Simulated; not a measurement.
## CdIn2Te4: pressure 0.9 GPa

The reference is CdIn2Te4 (space group I-4, No. 82; a = 6.234 Å, c = 12.420 Å).

Modification: cell and atoms relaxed at a pressure of 0.9 GPa.

All numbers come from PBEsol/PAW, no spin-orbit coupling. Γ-centred 8×8×8 mesh, Fermi–Dirac width 0.05 eV.

| quantity | base | changed | shift |
|---|---|---|---|
| volume per atom | 34.47 Å³ | 33.41 Å³ | -1.06 Å³ |
| density | 5.87 g/cm³ | 6.05 g/cm³ | +0.186 g/cm³ |
| lattice parameter a | 6.234 Å | 6.163 Å | -0.071 Å |
| c/a ratio | 1.992 | 1.998 | +0.006 |
| shortest interatomic distance | 2.803 Å | 2.788 Å | -0.015 Å |
| enthalpy H = E + PV relative to the base's energy | – | +0.19 eV/atom | – |
| band gap | 0.80 eV | 0.78 eV | -0.02 eV |
| gap character | direct at Γ | direct at Γ | – |
| mean gap deformation potential ΔEg/Δln V | – | +0.7 eV | – |
| electron mass | 0.12 mₑ along c, 0.073 mₑ across (at Γ) | 0.13 mₑ along c, 0.069 mₑ across (at Γ) | – |
| valence-band top at Γ (three highest levels, from the VBM) | 0.00, 0.00, -0.21 eV | 0.00, 0.00, -0.27 eV | – |
| valley order (the lowest conduction-band minima on the path, energy above the VBM, named in the base's zone) | Γ 0.80 eV; X (0, 0, 1/2) 1.15 eV; M (1/2, 1/2, 1/2) 1.25 eV | Γ 0.78 eV; X (0, 0, 1/2) 1.05 eV; M (1/2, 1/2, 1/2) 1.11 eV | – |

Final structure:

```yaml
crystal:
  lattice:
    - [-3.08159, 3.08159, 6.15736]
    - [3.08159, -3.08159, 6.15736]
    - [3.08159, 3.08159, -6.15736]
  atoms:
    - { symbol: Cd, position: [0.00000, 0.00000, 0.00000] }
    - { symbol: In, position: [0.50000, 0.50000, 0.00000] }
    - { symbol: In, position: [0.75000, 0.25000, 0.50000] }
    - { symbol: Te, position: [0.35904, 0.42397, 0.50227] }
    - { symbol: Te, position: [0.57603, 0.07829, 0.93507] }
    - { symbol: Te, position: [0.92171, 0.85677, 0.49773] }
    - { symbol: Te, position: [0.14323, 0.64096, 0.06493] }
```

With Te present, leaving out spin-orbit coupling can change the band edges. Load acts through the strain it causes; cell and atoms are relaxed under it. Masses are band curvatures over ±0.01 Å⁻¹ around the edge. No phonon test of stability was made.
